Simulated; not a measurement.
## (Ga,In)As: GaIn$_{15}$As$_{16}$

A 32-atom cell of (Ga,In)As started in the zinc blende structure, site fractions Ga 0.062, In 0.938, short-range order -0.07 among the nearest mixed sites of the first mixed sublattice (0 is random, a negative value favours unlike neighbours), space group I-43m at the end, an ordered arrangement that its symmetry holds.

The mixing enthalpy is taken against the end members in the zinc blende type, relaxed in the same cell and mesh.

These are PBE (plane waves to 420 eV, PAW) values and carry that method's errors. Spin–orbit coupling is left out; PBE gaps are too small against experiment. Its k-point mesh 3×3×3, Fermi–Dirac width 0.01 eV.

* **volume per atom**: 29.21 Å³
* **As–In bonds (within 1.22 times the sum of covalent radii)**: 2.677 Å on average, from 2.669 to 2.688 (60)
* **As–Ga bonds (within 1.22 times the sum of covalent radii)**: 2.525 Å on average, from 2.525 to 2.525 (4)
* **mixing enthalpy per site of the mixed sublattice**: 6 meV
* **departure of the mean lattice parameter from Vegard's line**: under 0.15 %, inside the noise of the relaxations
* **PBE gap over the mesh and listed points off it**: closed or nearly so

```yaml
crystal:
  lattice:
    - [-6.15914, 6.15914, 6.15914]
    - [6.15914, -6.15914, 6.15914]
    - [6.15914, 6.15914, -6.15914]
  atoms:
    - { symbol: In, position: [0.00176, 0.25176, 0.75440] }
    - { symbol: In, position: [0.00264, 0.50000, 0.49824] }
    - { symbol: In, position: [0.00264, 0.74824, 0.25000] }
    - { symbol: In, position: [0.25000, 0.00000, 0.75000] }
    - { symbol: In, position: [0.00176, 0.00440, 0.00176] }
    - { symbol: In, position: [0.25000, 0.25264, 0.49824] }
    - { symbol: Ga, position: [0.25000, 0.50000, 0.25000] }
    - { symbol: In, position: [0.49736, 0.74736, 0.74560] }
    - { symbol: In, position: [0.25000, 0.74824, 0.00264] }
    - { symbol: In, position: [0.49736, 0.99560, 0.49736] }
    - { symbol: In, position: [0.49824, 0.25264, 0.25000] }
    - { symbol: In, position: [0.75000, 0.50000, 0.75000] }
    - { symbol: In, position: [0.49824, 0.50000, 0.00264] }
    - { symbol: In, position: [0.74560, 0.74736, 0.49736] }
    - { symbol: In, position: [0.75000, 0.00000, 0.25000] }
    - { symbol: In, position: [0.75440, 0.25176, 0.00176] }
    - { symbol: As, position: [0.25000, 0.50000, 0.01332] }
    - { symbol: As, position: [0.25000, 0.74945, 0.75172] }
    - { symbol: As, position: [0.25000, 0.00172, 0.49945] }
    - { symbol: As, position: [0.50227, 0.25055, 0.00055] }
    - { symbol: As, position: [0.25000, 0.26332, 0.25000] }
    - { symbol: As, position: [0.49945, 0.50000, 0.75172] }
    - { symbol: As, position: [0.48668, 0.73668, 0.48668] }
    - { symbol: As, position: [0.74828, 0.99828, 0.99773] }
    - { symbol: As, position: [0.49945, 0.00172, 0.25000] }
    - { symbol: As, position: [0.74828, 0.24773, 0.74828] }
    - { symbol: As, position: [0.75172, 0.50000, 0.49945] }
    - { symbol: As, position: [0.00055, 0.75227, 0.00055] }
    - { symbol: As, position: [0.75172, 0.74945, 0.25000] }
    - { symbol: As, position: [0.99773, 0.99828, 0.74828] }
    - { symbol: As, position: [0.00055, 0.25055, 0.50227] }
    - { symbol: As, position: [0.01332, 0.50000, 0.25000] }
```
